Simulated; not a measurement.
## WC: x(Ge) = 0.333, 6 atoms, R32

The parent structure is WC (space group P-6m2, No. 187; a = 2.898 Å, c = 2.828 Å).

The other end (x = 1) is WGe (space group P-6m2, No. 187; a hypothetical phase, not in the database extracts checked): 15.61 Å³/atom, gap zero; this end may not be an ambient phase.

The change: a fraction x = 0.333 of the C sites is given to Ge, ordered in a cell of 6 atoms (starting symmetry R32) and fully relaxed.

The values are results of an electronic-structure code, PBEsol, PAW, cutoff 420 eV, no spin-orbit coupling, not measurements. Settings: 11×11×11 k-points, 0.05 eV Fermi–Dirac smearing, for the changed cell.

```json
[
 {"quantity": "volume per atom", "base": "10.29 Å³", "changed": "12.27 Å³", "shift": "+1.986 Å³"},
 {"quantity": "density", "base": "15.81 g/cm³", "changed": "14.62 g/cm³", "shift": "-1.19 g/cm³"},
 {"quantity": "shortest interatomic distance", "base": "2.191 Å", "changed": "2.243 Å", "shift": "+0.052 Å"},
 {"quantity": "band gap", "base": "zero", "changed": "zero", "shift": "–"},
 {"quantity": "mixing energy (to 0.01 eV only: unlike meshes or grids) (against an end that may be hypothetical)", "base": "–", "changed": "+0.48 eV/atom", "shift": "–"},
 {"quantity": "deviation of the volume from the linear (Vegard-type) interpolation", "base": "–", "changed": "+1.8 %", "shift": "–"},
 {"quantity": "mean first-shell distances", "base": "–", "changed": "C–W 2.301 Å (end compound 2.191 Å), Ge–W 2.381 Å (end compound 2.562 Å)", "shift": "–"}
]
```

Final structure:

```xyz
6
Lattice="2.6618 1.5368 3.0002 -2.6618 1.5368 3.0002 0.0000 -3.0736 3.0002" Properties=species:S:1:pos:R:3 pbc="T T T"
W     -1.0272     1.5368     3.0002
W     -0.8173    -1.6580     3.0002
W      1.8445     0.1212     3.0002
C      0.0000     0.0000     7.4649
Ge     0.0000     0.0000     4.5003
C      0.0000     0.0000     1.5356
```

Cost of the whole job for the changed cell (relaxation, final SCF and bands): about 4 core-minutes (a rough figure).

Each cell is one ordered arrangement of few atoms, which overstates ordering effects compared with a random alloy. No phonon test of stability was made. All final runs are without spin polarisation.
